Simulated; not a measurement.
The parent structure is Ge in the diamond structure (space group Fd-3m, No. 227; a = 5.700 Å).

One thing is altered: every lattice vector is shortened by 0.89 %, atoms relaxed at fixed cell.

Levels (PAW): PBE-D3(BJ) (420 eV, no SOC); PBE+SOC (420 eV, with spin-orbit coupling).

The geometry is relaxed with PBE-D3(BJ).

- PBE-D3(BJ) band gap = 0.07 eV

With PBE+SOC at the same geometry, the band gap changes from 0.07 eV to zero.

The other levels were not relaxed again; they use the same geometry. Differences between runs with and without spin-orbit coupling are approximate. Relaxations keep the symmetry of their start, so a distortion to a lower symmetry or another phase is not found. The base started in C2/m and relaxed to Fd-3m at this level. A zero or small gap at this level can be the functional's error rather than a property of the material.
